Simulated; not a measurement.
O on the unreconstructed (0001) surface of MoP (top plane P), one in a 1x1 cell, started at the site 'hollow P-P-P'

Level of theory: PBE (plane waves to 420 eV, PAW).

Slab: 8 atoms, 9.6 Å thick at the start under the adsorbate (thin: gaps and levels are the slab's own); k 10x10x1, smearing 0.1 eV, dipole-corrected; 3 atoms held, the rest relaxed; held to the start's symmetry, so lower structures may exist; no spin, no spin-orbit, no U, no dispersion correction.

```yaml
adsorption energy against ½ O2(g): 7.5 kcal/mol
work_function_of_the_top_face: 6.67 eV
change_of_the_work_function: 1.11 eV
shift_of_the_top_vacuum_level_against_the_same_slab_when_clean: 1.10 eV
energy_released_by_relaxation: 0.16 eV
height_of_the_binding_atom_over_the_top_host_atoms: 0.936 Å
nearest_host_atoms_of_the_binding_atom: three P at 2.09 Å, three Mo at 3.26 Å
host_atoms_bonded_to_the_adsorbate_at_the_end: three P
largest_move_of_a_host_atom: 0.16 Å
cost: around 30 core-seconds (rough)
```

More negative is more strongly bound.
